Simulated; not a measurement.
A structure of AlN 2H (hh) (wurtzite, the stable phase) off equilibrium:

```
CELL_PARAMETERS angstrom
      3.11347     0.00000     0.00000
     -1.55674     2.69635     0.00000
      0.00000     0.00000     5.08428
ATOMIC_POSITIONS crystal
  Al 0.00000 0.00000 0.00000
  N  0.00000 0.00000 0.37500
  Al 0.66667 0.33333 0.50000
  N  0.66667 0.33333 0.87500
```

Computed with PBE (plane waves to 420 eV, PAW). Scalar-relativistic, without spin–orbit coupling. Its k-point mesh 9×9×5, Fermi–Dirac width 0.01 eV.

Task: What forces act on the atoms (eV/Å, in the order given), and what is the pressure?

Result: 
```json
[
 {"atom": "Al1", "Fx": "0.000", "Fy": "0.000", "Fz": "-0.214"},
 {"atom": "N2", "Fx": "0.000", "Fy": "0.000", "Fz": "0.214"},
 {"atom": "Al3", "Fx": "0.000", "Fy": "0.000", "Fz": "-0.214"},
 {"atom": "N4", "Fx": "0.000", "Fy": "0.000", "Fz": "0.214"}
]
```

Pressure: -0.27 GPa.
